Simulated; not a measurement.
Start of a relaxation of (Pb,Sn)(Se,Te) alloy cell Pb3SnSe2Te2 (rock salt start), prepared with a machine-learned potential:

```
CELL_PARAMETERS angstrom
      0.00007     6.34823     6.34538
      6.34724     0.00083     6.34462
      6.34718     6.34741     0.00089
ATOMIC_POSITIONS crystal
  Sn 0.98284 0.00048 0.01672
  Pb 0.99247 0.00748 0.49231
  Pb 0.98582 0.50031 0.01359
  Pb 0.99260 0.50778 0.49227
  Sn 0.50815 0.99237 0.00765
  Pb 0.51457 0.00028 0.48484
  Pb 0.50772 0.49224 0.00754
  Pb 0.51569 0.50013 0.48392
  Se 0.25376 0.24625 0.24638
  Te 0.24954 0.24393 0.75644
  Te 0.24953 0.75663 0.24370
  Te 0.24635 0.75317 0.75361
  Se 0.75382 0.24603 0.24616
  Te 0.75008 0.24254 0.75775
  Se 0.75064 0.75679 0.24334
  Se 0.74641 0.75359 0.75377
```

Method: PBE (plane waves to 420 eV, PAW). No spin–orbit coupling. Its k-point mesh 4×4×4, Fermi–Dirac width 0.01 eV.

Held fixed: nothing of the cell; free forces relaxed under 0.03 eV/Å.

Question: What does it relax into, and how much energy is released?

Answer: The energy falls by 0.036 eV, and the end has space group P1.

```
CELL_PARAMETERS angstrom
      0.00218     6.35715     6.35804
      6.36779     0.00057     6.35965
      6.36575     6.35671     0.00262
ATOMIC_POSITIONS crystal
  Sn 0.98733 0.00035 0.01215
  Pb 0.99483 0.00513 0.49445
  Pb 0.99005 0.50046 0.00915
  Pb 0.99506 0.50554 0.49455
  Sn 0.50584 0.99476 0.00536
  Pb 0.51018 0.00035 0.48900
  Pb 0.50564 0.49430 0.00540
  Pb 0.51045 0.50034 0.48900
  Se 0.25317 0.24676 0.24738
  Te 0.24976 0.24492 0.75536
  Te 0.24983 0.75502 0.24501
  Te 0.24732 0.75235 0.75297
  Se 0.75318 0.24628 0.24702
  Te 0.75010 0.24447 0.75559
  Se 0.75010 0.75622 0.24427
  Se 0.74716 0.75274 0.75334
```
